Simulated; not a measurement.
Total g(r) from a molecular-dynamics run [in the run: 2×2×2 k-points, which a denser mesh shifts by 0.1 GPa in pressure and 0.04 eV/Å in forces]. These are PBE (plane waves, PAW) values and carry that method's errors.

(r (Å), g(r)): (1.02, 0.00); (1.14, 0.00); (1.26, 0.00); (1.38, 0.00); (1.50, 0.00); (1.62, 0.00); (1.74, 0.00); (1.86, 0.00); (1.98, 0.00); (2.10, 0.00); (2.22, 0.00); (2.34, 0.01); (2.46, 0.13); (2.58, 0.81); (2.70, 2.05); (2.82, 3.36); (2.94, 3.64); (3.06, 3.04); (3.18, 2.03); (3.30, 1.08); (3.42, 0.45); (3.54, 0.20); (3.66, 0.10); (3.78, 0.20); (3.90, 0.41); (4.02, 0.63); (4.14, 0.78)

### Question
Which system gave this curve?
A) GaSb (zinc blende), crystal, 315 K, 3.9 GPa
B) Li2O (antifluorite type), crystal, 863 K
C) GaN (zinc blende; a metastable form), crystal, 323 K, 10.1 GPa
D) Al3Sc (Cu3Au type, fully ordered), crystal, 1467 K

### Answer
D, Al3Sc (Cu3Au type, fully ordered), crystal, 1467 K
